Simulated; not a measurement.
Subject: the energy change from cell B to cell A (Ti taken out). Reaction: cell B → cell A + Ti (hcp). A negative value means that the right-hand side lies lower.

Cell A: a periodic cell of TiN (rock salt, Fm-3m) with two planar defects parallel to (310), composition Ti39N40, 28.5 Å² in cross-section and 29.2 Å long, its in-plane vectors held at the host's; metallic (partly filled levels) with PBE; spin state with PBE: run without spin, k-point mesh 5×3×1.
```xyz
79
Lattice="4.2470 0.0000 0.0000 0.0000 6.7151 -0.0119 0.0001 -0.0520 29.1775" Properties=species:S:1:pos:R:3 pbc="T T T"
Ti     0.3535     3.2402     2.3319
Ti     0.3533     4.6799     6.1399
N      0.3546     3.9833     4.1680
Ti     2.4775     5.0801     1.5439
Ti     2.4774     1.3817     2.9774
Ti     2.4778     6.6498     5.5028
Ti     2.4777     2.6604     6.8419
N      2.4773     5.1582    28.7285
N      2.4771     6.0087     3.4394
N      2.4765     1.9702     4.8594
Ti     2.4776     3.9904     4.2209
N      2.4770     3.2226     2.0841
N      2.4771     4.6684     6.1879
Ti     0.3540     5.0227    28.7070
Ti     0.3534     6.0917     3.3873
Ti     0.3533     1.9324     4.9033
N      0.3540     5.2189     1.5203
N      0.3539     1.2822     2.8179
N      0.3541     6.6694     5.4946
N      0.3541     2.6679     6.8864
Ti     0.3535     3.3606     8.8924
Ti     0.3538     4.7045    12.7113
N      0.3541     4.0316    10.8637
Ti     2.4778     5.3573     8.1557
Ti     2.4777     1.3011     9.5854
Ti     2.4774     6.7330    12.4329
Ti     2.4774     2.7233    13.4611
N      2.4769     0.6573     7.5327
N      2.4772     6.0442    10.2014
N      2.4772     2.0340    11.5979
Ti     2.4775     4.0888    10.8016
N      2.4771     3.3273     8.8436
N      2.4772     4.7340    12.8772
Ti     0.3533     0.6397     7.5466
Ti     0.3537     6.0697    10.1436
Ti     0.3538     1.9360    11.6214
N      0.3544     5.3405     8.1621
N      0.3541     1.3557     9.5480
N      0.3540     6.6958    12.1575
N      0.3539     2.8944    13.4927
Ti     0.3538     2.6093    16.8425
Ti     0.3537     1.2173    20.6880
N      0.3540     1.9122    18.7081
Ti     2.4773     0.8286    15.9863
Ti     2.4774     4.5103    17.5143
Ti     2.4775     5.9494    20.0596
Ti     2.4775     3.2609    21.3607
N      2.4771     0.8547    14.1199
N      2.4772    -0.1287    17.9786
N      2.4773     3.9203    19.3762
Ti     2.4774     1.8837    18.7616
N      2.4773     2.6693    16.5907
N      2.4773     1.2237    20.7453
Ti     0.3538    -0.1893    17.8715
Ti     0.3538     3.9504    19.4582
N      0.3540     0.7100    16.1805
N      0.3539     4.5865    17.3718
N      0.3540     5.9519    20.0345
N      0.3540     3.2343    21.4246
Ti     0.3538     2.5645    23.4170
Ti     0.3540     1.3166    27.2869
N      0.3541     1.8930    25.4083
Ti     2.4776     0.5574    22.7237
Ti     2.4776     4.5887    24.1144
Ti     2.4775     6.0211    26.8526
Ti     2.4775     3.1819    27.9302
N      2.4773     5.2586    22.0724
N      2.4774    -0.1250    24.7555
N      2.4773     3.9133    26.0865
Ti     2.4776     1.8646    25.3640
N      2.4774     2.5818    23.3745
N      2.4774     1.2189    27.4413
Ti     0.3537     5.2614    22.0742
Ti     0.3538    -0.1464    24.7532
Ti     0.3539     3.9200    26.0362
N      0.3540     0.5563    22.7335
N      0.3540     4.5846    24.0589
N      0.3542     5.9430    26.8090
N      0.3541     3.1601    28.1727
```

Cell B: a periodic cell of TiN (rock salt, Fm-3m) with two planar defects parallel to (310), composition Ti40N40, 28.5 Å² in cross-section and 29.2 Å long, its in-plane vectors held at the host's; metallic (partly filled levels) with PBE; spin state with PBE: run without spin, k-point mesh 5×3×1.
```xyz
80
Lattice="4.2470 0.0000 0.0000 0.0000 6.7151 0.0000 0.0000 0.0000 29.2457" Properties=species:S:1:pos:R:3 pbc="T T T"
Ti     0.3538     3.2317     2.3250
Ti     0.3535     4.6373     6.1472
N      0.3537     3.9674     4.1671
Ti     2.4777     5.0752     1.5571
Ti     2.4769     1.3696     2.9739
Ti     2.4771     6.6302     5.5072
Ti     2.4770     2.6118     6.8243
N      2.4773     5.2426    28.8090
N      2.4769     5.9958     3.4400
N      2.4769     1.9432     4.8479
Ti     2.4771     3.9680     4.2252
N      2.4768     3.2106     2.0765
N      2.4770     4.6445     6.1982
Ti     0.3538     5.1056    28.7838
Ti     0.3535     6.0803     3.4075
Ti     0.3534     1.9258     4.8989
N      0.3541     5.2037     1.5343
N      0.3537     1.2715     2.8184
N      0.3535     6.6418     5.5014
N      0.3535     2.6325     6.8826
Ti     0.3535     3.3118     8.8883
Ti     0.3535     4.5619    12.7363
N      0.3534     3.9849    10.8643
Ti     2.4770     5.3183     8.1837
Ti     2.4771     1.2888     9.5665
Ti     2.4769     6.5691    12.3085
Ti     2.4773     2.7015    13.3862
N      2.4770     0.6113     7.5318
N      2.4770     6.0001    10.2113
N      2.4773     1.9604    11.5451
Ti     2.4770     4.0021    10.8144
N      2.4770     3.2944     8.8291
N      2.4772     4.6597    12.8929
Ti     0.3534     0.6074     7.5251
Ti     0.3535     6.0180    10.2036
Ti     0.3536     1.9558    11.4900
N      0.3535     5.3137     8.1829
N      0.3535     1.2827     9.5116
N      0.3534     6.6478    12.2722
N      0.3534     2.7214    13.6288
Ti     0.3540     2.7373    16.9479
Ti     0.3543     1.3317    20.7700
N      0.3541     2.0017    18.7900
Ti     2.4772     0.8938    16.1800
Ti     2.4779     4.5994    17.5968
Ti     2.4778     6.0539    20.1300
Ti     2.4779     3.3572    21.4472
N      2.4776     0.7264    14.1862
N      2.4780    -0.0268    18.0629
N      2.4780     4.0258    19.4708
Ti     2.4777     2.0010    18.8480
N      2.4780     2.7584    16.6993
N      2.4779     1.3245    20.8210
Ti     0.3541     0.8635    14.1610
Ti     0.3544    -0.1113    18.0304
Ti     0.3544     4.0432    19.5217
N      0.3537     0.7653    16.1572
N      0.3542     4.6975    17.4412
N      0.3543     6.0424    20.1242
N      0.3544     3.3365    21.5055
Ti     0.3543     2.6572    23.5111
Ti     0.3544     1.4071    27.3591
N      0.3544     1.9841    25.4871
Ti     2.4779     0.6507    22.8065
Ti     2.4778     4.6803    24.1893
Ti     2.4780     6.1151    26.9313
Ti     2.4776     3.2675    28.0090
N      2.4779     5.3577    22.1547
N      2.4778    -0.0310    24.8342
N      2.4776     4.0086    26.1680
Ti     2.4779     1.9669    25.4373
N      2.4778     2.6746    23.4520
N      2.4776     1.3094    27.5158
Ti     0.3544     5.3617    22.1480
Ti     0.3543    -0.0490    24.8264
Ti     0.3542     4.0133    26.1129
N      0.3544     0.6553    22.8057
N      0.3543     4.6863    24.1344
N      0.3545     6.0363    26.8950
N      0.3545     3.2476    28.2517
```

Reference: Ti (hcp, P6₃/mmc), 2 atoms in the cell; spin state with PBE: run without spin, k-point mesh 24×24×14 on the run's own vectors. Conventional cell: a = 2.9399 Å, b = 2.9399 Å, c = 4.6538 Å, α = 90.00°, β = 90.00°, γ = 120.00°.

All numbers come from an electronic-structure code, plane waves with PAW, the program's default PAW set, cutoff 420 eV, 500 eV for r2SCAN. The structures are at rest with PBE, within the held lattices; other levels are single points on them. Neutral cells; Fermi-Dirac smearing of at most 0.10 eV in the solids, energies taken to zero width. The lattices are those relaxed with PBE, so at other levels the solids can be strained, which adds to the spread. Larger cells are relaxed from a start prepared with the learned potential CHGNet, on a coarser mesh till forces fall under 0.03 eV/Å, which some starts already meet. A dispersion term (D3(BJ), or D4 for r2SCAN) was computed beside these levels and is taken off wherever the name lacks it. The PAW files were made for PBE and serve at the other functionals too. Space groups of crystals are read within 0.01 Å. Static lattices, no vibrational contributions. No structure search was made; lower ones may exist. No correction for cell size. Cell A has symmetry Pm within 0.02 Å and got no random move, so less symmetric positions, which may lie lower, weren't tried. Cell B has symmetry Pmc2₁ within 0.02 Å and got no random move, so less symmetric positions, which may lie lower, weren't tried.

### Question
Estimate the value that r2SCAN returns for this input.

### Answer
4.02 eV, for cell B → cell A + Ti (hcp).

### Question
List the value at the remaining levels and say how far they part.

### Answer
```
Level  value (eV)  less r2SCAN
-----  ----------  -----------
PBE          3.92        -0.10
```

The levels shown span 0.10 eV, from PBE (3.92) to r2SCAN (4.02).
